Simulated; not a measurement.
Start of a relaxation of (Cu,Ag)GaSe2 alloy cell AgCuGa2Se4 (chalcopyrite start), prepared with a machine-learned potential:

```yaml
crystal:
  lattice:
    - [5.85324, 0.00000, 0.00000]
    - [0.00000, 5.85705, 0.00000]
    - [0.00000, 0.00000, 11.27266]
  atoms:
    - { symbol: Ag, position: [0.00000, 0.00000, 0.99492] }
    - { symbol: Cu, position: [0.50000, 0.50000, 0.50698] }
    - { symbol: Ag, position: [0.00000, 0.50000, 0.25508] }
    - { symbol: Cu, position: [0.50000, 0.00000, 0.74302] }
    - { symbol: Ga, position: [0.00000, 0.00000, 0.50686] }
    - { symbol: Ga, position: [0.50000, 0.50000, 0.99060] }
    - { symbol: Ga, position: [0.50000, 0.00000, 0.25940] }
    - { symbol: Ga, position: [0.00000, 0.50000, 0.74314] }
    - { symbol: Se, position: [0.25353, 0.25000, 0.62500] }
    - { symbol: Se, position: [0.72029, 0.75000, 0.12500] }
    - { symbol: Se, position: [0.73529, 0.25708, 0.85915] }
    - { symbol: Se, position: [0.26471, 0.75708, 0.39085] }
    - { symbol: Se, position: [0.27971, 0.25000, 0.12500] }
    - { symbol: Se, position: [0.74647, 0.75000, 0.62500] }
    - { symbol: Se, position: [0.73529, 0.24292, 0.39085] }
    - { symbol: Se, position: [0.26471, 0.74292, 0.85915] }
```

The numbers are results of PBE (plane waves to 420 eV, PAW), not measurements. Spin–orbit coupling is left out. Its k-point mesh 4×4×2, Fermi–Dirac width 0.01 eV.

Held fixed: nothing of the cell; free forces relaxed under 0.03 eV/Å.

What does it relax into, and how much energy is released?

The energy falls by 0.051 eV, and the end has space group P222_1, which the start had and the run cannot lower.

```yaml
crystal:
  lattice:
    - [5.85212, 0.00000, 0.00000]
    - [0.00000, 5.82177, 0.00000]
    - [0.00000, 0.00000, 11.34782]
  atoms:
    - { symbol: Ag, position: [0.00000, 0.00000, 0.99358] }
    - { symbol: Cu, position: [0.50000, 0.50000, 0.50671] }
    - { symbol: Ag, position: [0.00000, 0.50000, 0.25642] }
    - { symbol: Cu, position: [0.50000, 0.00000, 0.74329] }
    - { symbol: Ga, position: [0.00000, 0.00000, 0.50394] }
    - { symbol: Ga, position: [0.50000, 0.50000, 0.99552] }
    - { symbol: Ga, position: [0.50000, 0.00000, 0.25448] }
    - { symbol: Ga, position: [0.00000, 0.50000, 0.74606] }
    - { symbol: Se, position: [0.24972, 0.25000, 0.62500] }
    - { symbol: Se, position: [0.72700, 0.75000, 0.12500] }
    - { symbol: Se, position: [0.73658, 0.26041, 0.86352] }
    - { symbol: Se, position: [0.26342, 0.76041, 0.38648] }
    - { symbol: Se, position: [0.27300, 0.25000, 0.12500] }
    - { symbol: Se, position: [0.75028, 0.75000, 0.62500] }
    - { symbol: Se, position: [0.73658, 0.23959, 0.38648] }
    - { symbol: Se, position: [0.26342, 0.73959, 0.86352] }
```
